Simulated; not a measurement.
Starting geometry of a relaxation of a model of amorphous alumina (Al54O81), as an ab initio quench left it, thermal displacements included (the thermostat lags, so the frame can be far hotter than the set 300 K). It is a model cell: composition and starting density were chosen by hand, and all elements were melted together.

```yaml
crystal:
  lattice:
    - [11.31239, 0.00000, 0.00000]
    - [0.00000, 11.31239, 0.00000]
    - [0.00000, 0.00000, 11.31239]
  atoms:
    - { symbol: Al, position: [0.13369, 0.10530, 0.61091] }
    - { symbol: Al, position: [0.55084, 0.10939, 0.71733] }
    - { symbol: Al, position: [0.65849, 0.51335, 0.19333] }
    - { symbol: Al, position: [0.62714, 0.63328, 0.56947] }
    - { symbol: Al, position: [0.83834, 0.64070, 0.94805] }
    - { symbol: Al, position: [0.53980, 0.82884, 0.56621] }
    - { symbol: Al, position: [0.96865, 0.14048, 0.94814] }
    - { symbol: Al, position: [0.18523, 0.28830, 0.38881] }
    - { symbol: Al, position: [0.72255, 0.84897, 0.76211] }
    - { symbol: Al, position: [0.90992, 0.59344, 0.50868] }
    - { symbol: Al, position: [0.86266, 0.15746, 0.67239] }
    - { symbol: Al, position: [0.41047, 0.02265, 0.52924] }
    - { symbol: Al, position: [0.96215, 0.00724, 0.13409] }
    - { symbol: Al, position: [0.12008, 0.57012, 0.68297] }
    - { symbol: Al, position: [0.14899, 0.59591, 0.35776] }
    - { symbol: Al, position: [0.41559, 0.49972, 0.71884] }
    - { symbol: Al, position: [0.83563, 0.36888, 0.01290] }
    - { symbol: Al, position: [0.54355, 0.05749, 0.25716] }
    - { symbol: Al, position: [0.43001, 0.43379, 0.11682] }
    - { symbol: Al, position: [0.33805, 0.88141, 0.22357] }
    - { symbol: Al, position: [0.93166, 0.90934, 0.56882] }
    - { symbol: Al, position: [0.31028, 0.28822, 0.64402] }
    - { symbol: Al, position: [0.20572, 0.08126, 0.06596] }
    - { symbol: Al, position: [0.39139, 0.25696, 0.28990] }
    - { symbol: Al, position: [0.72486, 0.32639, 0.73583] }
    - { symbol: Al, position: [0.89244, 0.70059, 0.71350] }
    - { symbol: Al, position: [0.96913, 0.35832, 0.27986] }
    - { symbol: Al, position: [0.01781, 0.50837, 0.03418] }
    - { symbol: Al, position: [0.19009, 0.32742, 0.12300] }
    - { symbol: Al, position: [0.54066, 0.20915, 0.48533] }
    - { symbol: Al, position: [0.48947, 0.19543, 0.02075] }
    - { symbol: Al, position: [0.74779, 0.08292, 0.92830] }
    - { symbol: Al, position: [0.96606, 0.79652, 0.35354] }
    - { symbol: Al, position: [0.80528, 0.76085, 0.17211] }
    - { symbol: Al, position: [0.92828, 0.12313, 0.40900] }
    - { symbol: Al, position: [0.74169, 0.96440, 0.26312] }
    - { symbol: Al, position: [0.06532, 0.79904, 0.03859] }
    - { symbol: Al, position: [0.46039, 0.67008, 0.95325] }
    - { symbol: Al, position: [0.33497, 0.64991, 0.55412] }
    - { symbol: Al, position: [0.31507, 0.06953, 0.83337] }
    - { symbol: Al, position: [0.24776, 0.64350, 0.06145] }
    - { symbol: Al, position: [0.47397, 0.46611, 0.46041] }
    - { symbol: Al, position: [0.98927, 0.37659, 0.64410] }
    - { symbol: Al, position: [0.57720, 0.42632, 0.88736] }
    - { symbol: Al, position: [0.61218, 0.93495, 0.01563] }
    - { symbol: Al, position: [0.38881, 0.61771, 0.25137] }
    - { symbol: Al, position: [0.17608, 0.03808, 0.34748] }
    - { symbol: Al, position: [0.13307, 0.84778, 0.71668] }
    - { symbol: Al, position: [0.18361, 0.32080, 0.85603] }
    - { symbol: Al, position: [0.74121, 0.40644, 0.43937] }
    - { symbol: Al, position: [0.24862, 0.85703, 0.94486] }
    - { symbol: Al, position: [0.23215, 0.84986, 0.48441] }
    - { symbol: Al, position: [0.61340, 0.76815, 0.31160] }
    - { symbol: Al, position: [0.77009, 0.22877, 0.22860] }
    - { symbol: O, position: [0.79754, 0.60173, 0.64806] }
    - { symbol: O, position: [0.73251, 0.37836, 0.25615] }
    - { symbol: O, position: [0.69184, 0.16583, 0.70104] }
    - { symbol: O, position: [0.15056, 0.43760, 0.99640] }
    - { symbol: O, position: [0.23155, 0.17656, 0.76776] }
    - { symbol: O, position: [0.05592, 0.06525, 0.03260] }
    - { symbol: O, position: [0.46980, 0.32955, 0.39628] }
    - { symbol: O, position: [0.89775, 0.69536, 0.05702] }
    - { symbol: O, position: [0.87469, 0.09259, 0.82211] }
    - { symbol: O, position: [0.96407, 0.85580, 0.15362] }
    - { symbol: O, position: [0.39326, 0.57758, 0.40479] }
    - { symbol: O, position: [0.92571, 0.74695, 0.49963] }
    - { symbol: O, position: [0.73418, 0.89121, 0.12001] }
    - { symbol: O, position: [0.14975, 0.43965, 0.39252] }
    - { symbol: O, position: [0.62066, 0.50284, 0.46595] }
    - { symbol: O, position: [0.49875, 0.34669, 0.00705] }
    - { symbol: O, position: [0.10012, 0.64867, 0.01794] }
    - { symbol: O, position: [0.84608, 0.84612, 0.68131] }
    - { symbol: O, position: [0.23633, 0.61119, 0.22156] }
    - { symbol: O, position: [0.39157, 0.56884, 0.04464] }
    - { symbol: O, position: [0.47741, 0.64869, 0.63007] }
    - { symbol: O, position: [0.61296, 0.10850, 0.00247] }
    - { symbol: O, position: [0.89681, 0.03804, 0.28543] }
    - { symbol: O, position: [0.85010, 0.48499, 0.42424] }
    - { symbol: O, position: [0.09823, 0.28843, 0.23847] }
    - { symbol: O, position: [0.75547, 0.32229, 0.88384] }
    - { symbol: O, position: [0.60250, 0.91864, 0.30109] }
    - { symbol: O, position: [0.65561, 0.95982, 0.84852] }
    - { symbol: O, position: [0.28310, 0.17471, 0.33704] }
    - { symbol: O, position: [0.83941, 0.23034, 0.09474] }
    - { symbol: O, position: [0.81181, 0.80243, 0.32879] }
    - { symbol: O, position: [0.24580, 0.21840, 0.00409] }
    - { symbol: O, position: [0.79180, 0.72021, 0.83798] }
    - { symbol: O, position: [0.31072, 0.99909, 0.97649] }
    - { symbol: O, position: [0.06207, 0.91630, 0.42291] }
    - { symbol: O, position: [0.57185, 0.77095, 0.99253] }
    - { symbol: O, position: [0.00972, 0.20335, 0.63708] }
    - { symbol: O, position: [0.28756, 0.92564, 0.35198] }
    - { symbol: O, position: [0.88289, 0.25001, 0.33265] }
    - { symbol: O, position: [0.10434, 0.84765, 0.88219] }
    - { symbol: O, position: [0.68859, 0.11084, 0.26410] }
    - { symbol: O, position: [0.45005, 0.97589, 0.14862] }
    - { symbol: O, position: [0.03466, 0.25017, 0.89780] }
    - { symbol: O, position: [0.56868, 0.39256, 0.73842] }
    - { symbol: O, position: [0.19863, 0.27221, 0.53843] }
    - { symbol: O, position: [0.45930, 0.18444, 0.61253] }
    - { symbol: O, position: [0.86484, 0.06419, 0.54436] }
    - { symbol: O, position: [0.25235, 0.93806, 0.77686] }
    - { symbol: O, position: [0.53632, 0.96204, 0.63448] }
    - { symbol: O, position: [0.40141, 0.83140, 0.49200] }
    - { symbol: O, position: [0.01120, 0.64620, 0.33787] }
    - { symbol: O, position: [0.33682, 0.73432, 0.90759] }
    - { symbol: O, position: [0.68668, 0.66979, 0.21817] }
    - { symbol: O, position: [0.85245, 0.01959, 0.00901] }
    - { symbol: O, position: [0.85229, 0.33790, 0.64955] }
    - { symbol: O, position: [0.45499, 0.76286, 0.24992] }
    - { symbol: O, position: [0.67594, 0.54308, 0.02746] }
    - { symbol: O, position: [0.22979, 0.69552, 0.43572] }
    - { symbol: O, position: [0.30518, 0.38213, 0.77995] }
    - { symbol: O, position: [0.40537, 0.41199, 0.58902] }
    - { symbol: O, position: [0.02107, 0.50805, 0.58166] }
    - { symbol: O, position: [0.19793, 0.77693, 0.61628] }
    - { symbol: O, position: [0.90752, 0.48769, 0.92049] }
    - { symbol: O, position: [0.47006, 0.18422, 0.18170] }
    - { symbol: O, position: [0.61669, 0.74499, 0.45834] }
    - { symbol: O, position: [0.24767, 0.03622, 0.52347] }
    - { symbol: O, position: [0.47034, 0.15206, 0.84957] }
    - { symbol: O, position: [0.68301, 0.26456, 0.47966] }
    - { symbol: O, position: [0.51062, 0.50193, 0.22971] }
    - { symbol: O, position: [0.07805, 0.16776, 0.42252] }
    - { symbol: O, position: [0.04509, 0.96892, 0.65476] }
    - { symbol: O, position: [0.62516, 0.75869, 0.67633] }
    - { symbol: O, position: [0.49331, 0.54508, 0.85268] }
    - { symbol: O, position: [0.22167, 0.81618, 0.09862] }
    - { symbol: O, position: [0.09345, 0.42349, 0.75418] }
    - { symbol: O, position: [0.03140, 0.69103, 0.71920] }
    - { symbol: O, position: [0.17509, 0.02181, 0.19882] }
    - { symbol: O, position: [0.94261, 0.42638, 0.13443] }
    - { symbol: O, position: [0.47151, 0.10366, 0.40105] }
    - { symbol: O, position: [0.27462, 0.58449, 0.67161] }
    - { symbol: O, position: [0.31002, 0.37473, 0.19039] }
```

The numbers are results of PBE, scalar-relativistic without spin-orbit coupling (plane waves to 420 eV, PAW), not measurements. Sampling: the zone centre alone; Fermi-Dirac width 0.02 eV; no spin polarisation. The cell may change its volume and shape.

Bonds are counted up to Al-Al 2.66 Å, Al-O 2.28 Å, O-O 1.58 Å. Two cations that share two anions don't count as bonded, nor two that share one unless they lie closer than Al-Al 2.59 Å.

Task: What does the relaxation do?

Result: The energy falls by 290 meV/atom in 42 steps, and the largest force component goes from 6.59 to 0.022 eV/Å. Self-consistency was reached. The volume changes by +1.9 %, to 1475.7 Å³ (the energy change holds a step of up to some meV/atom where a fresh plane-wave basis is taken at the new cell). Stress components of up to 0.1 GPa stay. Mean coordination at one set of cut-offs (metal atoms count anions alone where O, N, F or Cl are present): Al 4.39 to 4.57, O 2.93 to 3.05.

Task: Which 6 atoms move most, and how (Å, apart from the cell's own change and a common shift)?

Result: 
```json
[
 {"atom": "O132", "dx": "1.08", "dy": "0.88", "dz": "1.12"},
 {"atom": "O68", "dx": "-0.95", "dy": "-1.01", "dz": "0.64"},
 {"atom": "O126", "dx": "-0.99", "dy": "0.25", "dz": "0.89"},
 {"atom": "O98", "dx": "0.74", "dy": "0.79", "dz": "-0.51"},
 {"atom": "O130", "dx": "-0.84", "dy": "-0.42", "dz": "0.55"},
 {"atom": "O66", "dx": "-0.11", "dy": "0.91", "dz": "0.58"}
]
```
